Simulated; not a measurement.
The parent structure is K3Sb (space group P6_3/mmc, No. 194).

```yaml
crystal:
  lattice:
    - [6.01479, 0.00000, 0.00000]
    - [-3.00740, 5.20897, 0.00000]
    - [0.00000, 0.00000, 10.67683]
  atoms:
    - { symbol: Sb, position: [0.33333, 0.66667, 0.25000] }
    - { symbol: Sb, position: [0.66667, 0.33333, 0.75000] }
    - { symbol: K, position: [0.00000, 0.00000, 0.25000] }
    - { symbol: K, position: [0.00000, 0.00000, 0.75000] }
    - { symbol: K, position: [0.33333, 0.66667, 0.58169] }
    - { symbol: K, position: [0.66667, 0.33333, 0.08169] }
    - { symbol: K, position: [0.33333, 0.66667, 0.91831] }
    - { symbol: K, position: [0.66667, 0.33333, 0.41831] }
```

The values are results of PBEsol (plane waves to 420 eV, PAW, no spin-orbit coupling), not measurements.

Base values:

- Pressure: 0.00 GPa
- Smallest direct gap: 0.46 eV
- Band gap: 0.43 eV

One thing is altered: an isotropic linear strain of −2.25 %; the atoms relax in the strained cell.

Estimate the effect on the largest internal atomic displacement, pressure, smallest direct gap and band gap.

The largest internal atomic displacement amounts to 0.012 Å; the pressure (mean of the normal stresses, compression positive) goes from zero to 1.03 GPa; the smallest direct gap grows by 0.12 eV (0.46 eV → 0.58 eV); the band gap grows by 0.09 eV (0.43 eV → 0.52 eV).

With Sb present, leaving out spin-orbit coupling can change the band edges. No phonon test of stability was made.

The program is a first-principles code.
